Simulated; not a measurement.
(AlP)13/(ZnS)3 zinc blende (110) superlattice on AlP, space group Pmm2.

```xyz
32
Lattice="3.8952 0.0000 0.0000 0.0000 5.5074 0.0000 0.0000 0.0000 31.0280" Properties=species:S:1:pos:R:3 pbc="T T T"
Al     0.0000     0.0223     0.0189
P      1.9476     1.3682    -0.0018
Al     1.9476     2.7176     1.9473
P      0.0000     4.0984     1.9255
Al     0.0000    -0.0298     3.8794
P      1.9476     1.3469     3.8956
Al     1.9476     2.7240     5.8389
P      0.0000     4.1010     5.8295
Al     0.0000    -0.0296     7.7789
P      1.9476     1.3468     7.7842
Al     1.9476     2.7242     9.7299
P      0.0000     4.1010     9.7276
Al     0.0000    -0.0297    11.6760
P      1.9476     1.3468    11.6760
Al     1.9476     2.7242    13.6221
P      0.0000     4.1010    13.6245
Al     0.0000    -0.0296    15.5731
P      1.9476     1.3468    15.5678
Al     1.9476     2.7240    17.5131
P      0.0000     4.1010    17.5226
Al     0.0000    -0.0298    19.4726
P      1.9476     1.3469    19.4564
Al     1.9476     2.7176    21.4047
P      0.0000     4.0984    21.4265
Al     0.0000     0.0223    23.3331
P      1.9476     1.3682    23.3539
Zn     1.9476     2.8097    25.2020
S      0.0000     4.2393    25.2840
Zn     0.0000     0.1742    27.1900
S      1.9476     1.5184    27.1900
Zn     1.9476     2.8097    29.1780
S      0.0000     4.2393    29.0960
```

These are PBE (plane waves to 420 eV, PAW) values and carry that method's errors. No spin–orbit coupling; PBE gaps are too small against experiment. Its k-point mesh 6×5×1, Fermi–Dirac width 0.01 eV.

Question: List the levels next to the gap at Γ of this cell's own (folded) zone, from the top of the valence band (the table ends after a fixed count of bands, which can cut a degenerate set).

Answer: 
| band | E − E_v (eV) |
|---|---|
| v4 | -0.063 |
| v3 | -0.046 |
| v2 | -0.024 |
| v1 | 0.000 |
| c1 | 1.733 |
| c2 | 2.014 |
| c3 | 2.198 |
| c4 | 2.373 |
